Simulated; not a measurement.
Structure of amorphous Si24O51La2 (periodic cell): The frame is taken from the quench, at a set temperature of 300 K (mean kinetic temperature of the stretch 329 K), run with the CHGNet potential and a short-range wall. O atoms were pushed apart under 1.9 Å during the dynamics, to hinder bonds among them. The volume is set by the preparation, not predicted. It is a model cell: composition and starting density were chosen by hand, and all elements were melted together. The stretch lasted under a few ps.

```xyz
77
Lattice="10.5372 0.0000 0.0000 0.0000 10.5372 0.0000 0.0000 0.0000 10.5372" Properties=species:S:1:pos:R:3 pbc="T T T"
Si     7.8639     5.5611     0.4518
Si     6.0036     5.6606     8.5283
Si    10.0785     9.2699     8.2006
Si     2.0131     6.9663     3.7024
Si     2.0939     5.6658     6.5662
Si     7.5670     5.0969     5.9000
Si     7.3201     5.1998     3.1372
Si     4.2087     8.8351     4.5472
Si     6.5935    10.1957     3.4918
Si     4.4913     3.2703     9.1426
Si     6.7497     9.9390     0.3086
Si     4.5886    10.1271     9.0317
Si     7.4215     0.4441     8.2143
Si     9.0050     8.0453     0.3984
Si     4.0440     1.1355     3.7119
Si     4.0812     7.8143     7.5034
Si     1.8630     0.7541     9.1652
Si     3.2029     3.0522     6.1521
Si     9.2224     0.8200     3.8182
Si     8.7834     2.4020     6.4533
Si     2.5930     2.1409     1.0103
Si     9.9966     7.2023     5.7861
Si    10.2621     8.8544     3.1859
Si     0.8919     3.1126     7.6169
O      8.6699     9.9996     7.7697
O      1.1651     4.7692     7.5065
O      3.7838     8.7510     8.7922
O      8.1258     3.9425     0.4248
O      9.6014     8.0320     4.4419
O      3.9433     2.9556     7.5585
O      3.5037     7.4496     4.0101
O      4.0955     8.8272     6.1745
O      8.9257     4.8901     3.3155
O      6.8974    10.3867     1.9160
O      1.6312     2.5736     6.2500
O      9.0559     5.9453     6.2688
O      5.1237    10.0325     0.0323
O     10.5319    10.4416     3.4343
O      1.1051     6.5740     5.4801
O      6.8483     5.8519     4.6023
O      9.2435     6.4409     0.3118
O      7.1014     6.1089     1.8210
O      2.8691     6.7863     7.3308
O      5.5032     7.0818     7.7901
O      7.6169     0.5243     9.9196
O      3.7370     2.2787     4.8728
O      5.8136     2.5342     9.6315
O      1.3302     2.3152     8.9073
O      1.2762     8.2715     3.0595
O      2.0508     0.6363     0.2449
O      5.7059     8.8525     3.9153
O      5.9178    10.4277     8.0856
O      7.9474    10.3605     4.3193
O      3.0757     4.6667     5.6903
O      7.0848     6.1721     9.6742
O      3.5213     2.9605    10.4747
O      4.7553     4.9042     9.1264
O      3.3804     0.5764     8.5782
O      6.7818     4.9519     7.2694
O      9.9022     8.7435     9.7696
O      7.4363     8.4874     0.1486
O      9.4458     8.5927     1.8614
O      7.5439     1.6534     7.2028
O      8.9782     1.9046     2.6750
O      9.8467     2.9351     7.5638
O      1.5899     5.6562     3.0378
O     10.3182     8.0566     7.1403
O      0.7408    10.3471     8.3781
O      8.0208     3.5326     5.5860
O      3.4709    10.1826     4.1401
O      5.6380     0.9566     3.6555
O      6.3363     3.9345     2.8502
O      3.5877     1.5089     2.1689
O      1.4141     2.9827     1.7079
O      9.6310     1.5006     5.2651
La     6.7376     2.4993     1.2907
La     0.1128     3.7631     3.2849
```

Computed with PBE, scalar-relativistic without spin-orbit coupling (plane waves to 420 eV, PAW). Sampling: the zone centre alone; Fermi-Dirac width 0.02 eV; no spin polarisation.

Q: What static pressure (without the ions' kinetic part) does the frame have on this sampling and cutoff?

A: 1.26 GPa

Q: Which atoms bear the largest forces, and how large is the r.m.s. force component?

A: Si2 (3.54 eV/Å along [0.57, 0.81, -0.13]), Si23 (2.74 eV/Å along [0.98, -0.18, 0.05]), Si13 (2.42 eV/Å along [0.35, -0.45, 0.82]), Si6 (2.39 eV/Å along [0.85, 0.34, -0.40]), O55 (2.36 eV/Å along [-0.63, -0.61, -0.47]), Si3 (2.32 eV/Å along [-0.49, 0.01, 0.87]), O34 (2.27 eV/Å along [0.19, -0.26, -0.95]), O33 (2.20 eV/Å along [-0.79, 0.61, -0.10]). The r.m.s. component is 0.85 eV/Å.
